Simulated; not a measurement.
Worked example: self-consistent single point of Pd (Fm-3m, 1 atom in the cell) in the unnamed code.

Method: PBE with spin-orbit coupling, PAW files (plane waves; the unnamed code).

```
Pd
1.0
    0.00000     1.92983     1.92983
    1.92983     0.00000     1.92983
    1.92983     1.92983     0.00000
Pd
1
Direct
  0.00000   0.00000   0.00000
```

Reference input (self-consistent single point, DFT, PBE, plane waves, PAW files): basis.ecutwfc = 30.9 Ry; kpoints.mp_grid.grid = 15 15 15; hamiltonian.xc = pbe; hamiltonian.pseudopotentials = {kind: paw} (an earlier, softer set of the program's PAW files); scf.occupations.method = gaussian; scf.occupations.width = 0.01 Ry. This run's input differs from it in these lines:

Unnamed-code input:
```diff
@@ -13,3 +13,6 @@
   xc: pbe
-  pseudopotentials: { paw: { folder: ./paw }, kind: paw }
+  pseudopotentials: { paw: { folder: ./paw }, kind: paw_fr }
+magnetization:
+  noncollinear: true
+  spin_orbit: true
 scf:
```

Output (repeated stretches shortened):

```
SCF iter   1: F=—  HF=-6975.849071 eV  |F-HF|=—  |Δ(HF+E_count)|=         —  Δρ=1.54e-1  dr2=3.37e0  dr2_m=0.00e0 (ungated)  ethr=3.10e-3  |M|=0.00e0 ∫|m|=0.00e0 μB  |m|>n=0.0e0 m-floor=0.0e0 τ_xc=0.0e0  β_m=0.30  ⟨swp⟩=6.3  Hψ=7328  notcnv=0  defer=80
all-band conjugate gradients solve this SCF's bands
preconditioner: auto → none
   [... lines left out ...]
SCF iter   6: F=—  HF=-6974.954724 eV  |F-HF|=—  |Δ(HF+E_count)|=   1.64e-5  Δρ=3.39e-5  dr2=1.57e-7  dr2_m=0.00e0 (ungated)  ethr=1.66e-7  |M|=0.00e0 ∫|m|=0.00e0 μB  |m|>n=0.0e0 m-floor=0.0e0 τ_xc=0.0e0  β_m=0.89  ⟨swp⟩=2.0  Hψ=2371  notcnv=0  defer=324
SCF iter   7: F=-6974.954724 eV  HF=-6974.954724 eV  |F-HF|=2.82e-11  |Δ(HF+E_count)|=   3.59e-9  Δρ=1.28e-6  dr2=1.51e-10  dr2_m=0.00e0 (ungated)  ethr=5.56e-10  |M|=0.00e0 ∫|m|=0.00e0 μB  |m|>n=0.0e0 m-floor=0.0e0 τ_xc=0.0e0  ⟨swp⟩=7.9  Hψ=7015  notcnv=0
SCF 1 converged in 7 iterations: F = -6974.954724 eV  dr2 = 1.51e-10
Magnetization: |M| = 0.0000 μB,  M = (+0.0000, +0.0000, +0.0000) μB
Absolute magnetization: 0.0000 μB (∫|m|)
  site 0: m = (+0.0000, +0.0000, +0.0000) μB, |m| = 0.0000 μB  (R = 1.13 Å)
Free energy (F): -6974.954724 eV
Internal energy: -6974.936316 eV  (E = F + TS)
E sigma→0 (E₀):  -6974.945520 eV
Entropy (-TS):   -0.018408 eV (-18.408 meV/atom)
Fermi energy:    20.338220 eV
--- Forces (eV/Å), atoms counted from 1 ---
  atom   1  Pd     0.00000000     0.00000000     0.00000000
--- Stress (GPa, compression-positive) ---
       12.803772       0.000000      -0.000000
        0.000000      12.803772       0.000000
        0.000000      -0.000000      12.803772
  P = ⅓ Tr σ = 12.8038 GPa (128.038 kbar)
  The stress holds the Pulay correction. Without it, at fixed plane waves, as pw.x and ABINIT print it: P = 12.6432 GPa
```

The run converged in 7 iterations. No starting moment was set, so the run held the exchange-correlation magnetic field at zero: the zero moment is imposed, not a test for magnetism. Against the reference run the pressure moves little (12.71 to 12.80 GPa), and nearly all of that shift lies in the Pulay correction: without it both runs give 12.64 GPa.

The starting cell has typed, rounded lattice constants, without a prior relaxation at this level. Its lattice was rescaled by a random factor within 2.5 % of one. With a pressure of about 13 GPa the cell is away from its equilibrium volume at this level. The unnamed code's pressure includes its estimate of the finite-basis (Pulay) stress.
